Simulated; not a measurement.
Substrate model: Si(100) 2x1 dimer surface, one row of 4 dimers, 5 layers, bottom layer H-capped and fixed, every top atom capped by H; cell 7.7 x 15.3 Å; two neighbouring H replaced by NH2; about 5 Å thick over the host's atoms, 24 atoms held; the lower dihydride is canted and the layers over it are shifted sideways by a few tenths of an Å, alike in all states. Method: PBE-D3(BJ) (plane waves to 420 eV, PAW). Sampling: 2x1x1 k points. The slab states were run without spin polarisation. No spin-orbit coupling. Results hold for this slab, coverage and mesh. Barriers come from a climbing-image nudged elastic band between relaxed ends, or a saddle search from its top (force threshold 0.05 eV/Å), without zero-point or thermal terms. The saddle order is not shown. The ends were relaxed from one prepared geometry each.

The reaction: TMI exchanges a ligand with a surface N-H group and alkane forms.

Start:

```
atom    x (Å)   y (Å)   z (Å)
------  -----  ------  ------
Si(34)  4.045   8.287   7.577
N(62)   4.400   8.052   9.327
H(63)   5.032   7.267   9.500
H(64)   3.498   7.811   9.770
In(a0)  5.149   9.604  11.079
C(a1)   3.161  10.468  11.408
H(a2)   2.486   9.726  11.855
H(a3)   3.212  11.334  12.082
H(a4)   2.733  10.814  10.458
C(a5)   6.749  10.757  10.111
H(a6)   6.530  11.831  10.102
H(a7)   7.701  10.617  10.643
H(a8)   6.874  10.433   9.068
C(a9)   5.847   7.904  12.292
H(a10)  6.262   8.254  13.247
H(a11)  5.032   7.204  12.517
H(a12)  6.644   7.354  11.772
```

End:

| atom | x (Å) | y (Å) | z (Å) |
|---|---|---|---|
| Si(34) | 4.098 | 8.331 | 7.677 |
| N(62) | 4.684 | 8.412 | 9.305 |
| H(63) | 6.217 | 7.287 | 11.230 |
| H(64) | 4.176 | 7.721 | 9.870 |
| In(a0) | 4.810 | 10.219 | 10.453 |
| C(a1) | 2.962 | 10.539 | 11.548 |
| H(a2) | 2.621 | 9.585 | 11.970 |
| H(a3) | 3.097 | 11.263 | 12.359 |
| H(a4) | 2.197 | 10.921 | 10.861 |
| C(a5) | 6.844 | 10.917 | 10.615 |
| H(a6) | 6.883 | 12.007 | 10.716 |
| H(a7) | 7.316 | 10.456 | 11.492 |
| H(a8) | 7.386 | 10.612 | 9.714 |
| C(a9) | 6.789 | 7.163 | 12.157 |
| H(a10) | 6.764 | 8.091 | 12.739 |
| H(a11) | 6.355 | 6.350 | 12.750 |
| H(a12) | 7.828 | 6.920 | 11.905 |

Task: Give the geometry at the top of the path.

Result: 
```
atom    x (Å)  y (Å)  z (Å)
------  -----  -----  -----
Si(34)   4.05   8.31   7.64
N(62)    4.30   8.28   9.38
H(63)    5.12   7.84  10.29
H(64)    3.38   7.99   9.77
In(a0)   4.95   9.85  10.90
C(a1)    3.15  10.27  12.02
H(a2)    2.62   9.34  12.22
H(a3)    3.36  10.78  12.97
H(a4)    2.51  10.92  11.40
C(a5)    6.78  10.85  10.33
H(a6)    6.66  11.94  10.37
H(a7)    7.59  10.55  11.00
H(a8)    7.02  10.57   9.30
C(a9)    5.81   7.58  11.54
H(a10)   6.28   8.15  12.36
H(a11)   5.11   6.88  12.02
H(a12)   6.63   7.00  11.10
```
It lies 1.12 eV over the start.

Here TMI is trimethylindium.
